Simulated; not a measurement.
The reference is CdTe in the zinc blende structure (space group F-43m, No. 216; a = 6.4887 Å). Axes: x, y, z lie along the cube axes.

Level of theory: PBEsol, PAW, 420 eV (no spin-orbit coupling).

Modification: a pure shear with ε_xy = ε_yx = 0.0086, atoms relaxed at fixed cell.

Task: Predict the stress tensor and what it implies for the stiffness.

Result: Stress of the strained cell less that of the base (GPa, compression positive):
```
   0.00   -0.34    0.00
  -0.34    0.00    0.00
   0.00    0.00    0.00
```

Then −Δσ/γ with γ = 2ε = 0.0172 gives relaxed-ion elastic constants: C66 ≈ 20 GPa.

No phonon test of stability was made.
